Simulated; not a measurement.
## Response to strain in LiH

The parent structure is LiH in the rock salt structure (space group Fm-3m, No. 225; a = 4.005 Å). Axes: x, y, z lie along the cube axes.

Strains are applied to the cell and any free atomic positions relax; under biaxial strain the out-of-plane vector relaxes too; under stress the whole cell relaxes.

All numbers come from r2SCAN (PAW; 500 eV plane waves; no spin-orbit coupling).

Notes on the quantities. pressure: mean of the normal stresses, compression positive; energy relative to the base: free energy F.

```json
[
 {"variant": "base", "shortest interatomic distance": "2.003 Å", "pressure": "0.0 kbar", "band gap": "3.63 eV", "energy relative to the base": "0 meV/atom", "gap character": "direct at X"},
 {"variant": "biaxial strain +1.80 %, plane normal [001], relaxed out of plane", "shortest interatomic distance": "1.992 Å", "pressure": "-10.0 kbar", "band gap": "3.42 eV", "energy relative to the base": "+1.4 meV/atom", "gap character": "indirect, M → X"},
 {"variant": "biaxial strain +1.90 %, plane normal [001], relaxed out of plane", "shortest interatomic distance": "1.991 Å", "pressure": "-10.5 kbar", "band gap": "3.41 eV", "energy relative to the base": "+1.6 meV/atom", "gap character": "indirect, M → X"},
 {"variant": "isotropic strain +1.76 %", "shortest interatomic distance": "2.038 Å", "pressure": "___", "band gap": "3.66 eV", "energy relative to the base": "+2.4 meV/atom", "gap character": "direct at X"},
 {"variant": "isotropic strain +3.85 %", "shortest interatomic distance": "2.080 Å", "pressure": "-33.9 kbar", "band gap": "___", "energy relative to the base": "+11 meV/atom", "gap character": "direct at X"},
 {"variant": "uniaxial strain ε_yy = −2.18 %", "shortest interatomic distance": "1.959 Å", "pressure": "___", "band gap": "3.40 eV", "energy relative to the base": "___", "gap character": "indirect, M → X"},
 {"variant": "uniaxial strain ε_yy = −0.84 %", "shortest interatomic distance": "1.986 Å", "pressure": "3.1 kbar", "band gap": "3.54 eV", "energy relative to the base": "+0.2 meV/atom", "gap character": "indirect, M → X"},
 {"variant": "uniaxial stress, 5 GPa compression along x", "shortest interatomic distance": "1.902 Å", "pressure": "–", "band gap": "3.03 eV", "energy relative to the base": "+5.9 meV/atom", "gap character": "indirect, M → X"}
]
```

Q: Some entries are withheld; estimate them.

A: 
- isotropic strain +1.76 %, pressure: -17.4 kbar
- isotropic strain +3.85 %, band gap: 3.69 eV
- uniaxial strain ε_yy = −2.18 %, pressure: 8.6 kbar
- uniaxial strain ε_yy = −2.18 %, energy relative to the base: +1.1 meV/atom

Stability under load was not tested beyond the relaxation. Labels are those of the standard path for the cell's own space group.
